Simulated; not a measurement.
```yaml
crystal:
  lattice:
    - [4.06417, 0.00000, 0.00000]
    - [0.00000, 5.74176, 0.00000]
    - [0.00000, 0.00000, 34.70222]
  atoms:
    - { symbol: Al, position: [0.00000, 0.02247, 0.00408] }
    - { symbol: P, position: [0.50000, 0.24370, 0.00016] }
    - { symbol: Al, position: [0.50000, 0.49686, 0.05457] }
    - { symbol: P, position: [0.00000, 0.73841, 0.05441] }
    - { symbol: Al, position: [0.00000, 0.99834, 0.10956] }
    - { symbol: P, position: [0.50000, 0.24145, 0.10984] }
    - { symbol: Al, position: [0.50000, 0.49766, 0.16467] }
    - { symbol: P, position: [0.00000, 0.74080, 0.16443] }
    - { symbol: Al, position: [0.00000, 0.99805, 0.21939] }
    - { symbol: P, position: [0.50000, 0.24095, 0.21957] }
    - { symbol: Al, position: [0.50000, 0.49797, 0.27443] }
    - { symbol: P, position: [0.00000, 0.74097, 0.27433] }
    - { symbol: Al, position: [0.00000, 0.99794, 0.32927] }
    - { symbol: P, position: [0.50000, 0.24091, 0.32932] }
    - { symbol: Al, position: [0.50000, 0.49796, 0.38420] }
    - { symbol: P, position: [0.00000, 0.74096, 0.38420] }
    - { symbol: Al, position: [0.00000, 0.99794, 0.43913] }
    - { symbol: P, position: [0.50000, 0.24091, 0.43909] }
    - { symbol: Al, position: [0.50000, 0.49797, 0.49397] }
    - { symbol: P, position: [0.00000, 0.74097, 0.49408] }
    - { symbol: Al, position: [0.00000, 0.99805, 0.54901] }
    - { symbol: P, position: [0.50000, 0.24095, 0.54883] }
    - { symbol: Al, position: [0.50000, 0.49766, 0.60374] }
    - { symbol: P, position: [0.00000, 0.74080, 0.60397] }
    - { symbol: Al, position: [0.00000, 0.99834, 0.65884] }
    - { symbol: P, position: [0.50000, 0.24145, 0.65856] }
    - { symbol: Al, position: [0.50000, 0.49686, 0.71384] }
    - { symbol: P, position: [0.00000, 0.73841, 0.71399] }
    - { symbol: Al, position: [0.00000, 0.02247, 0.76432] }
    - { symbol: P, position: [0.50000, 0.24370, 0.76824] }
    - { symbol: Cu, position: [0.50000, 0.47892, 0.81816] }
    - { symbol: Br, position: [0.00000, 0.78197, 0.82658] }
    - { symbol: Cu, position: [0.00000, 0.05002, 0.88420] }
    - { symbol: Br, position: [0.50000, 0.29629, 0.88420] }
    - { symbol: Cu, position: [0.50000, 0.47892, 0.95025] }
    - { symbol: Br, position: [0.00000, 0.78197, 0.94182] }
```

Level of theory: PBE (plane waves to 420 eV, PAW). Spin–orbit coupling is left out; PBE gaps are too small against experiment. Its k-point mesh 6×4×1, Fermi–Dirac width 0.01 eV.

This cell holds two materials in layers. Name them, and give its gap.

A (110) superlattice of 15 layers of AlP and 3 of CuBr (both in the zinc blende type), in-plane lattice that of GaAs; the cell holds Al15P15Cu3Br3; the substrate's cell, relaxed on its own mesh, departs from cubic by 0.1 %.
```
Quantity                                                              Value
------------------------------------------------------------------  -------
PBE gap of the superlattice over the mesh and listed points off it  1.28 eV
```
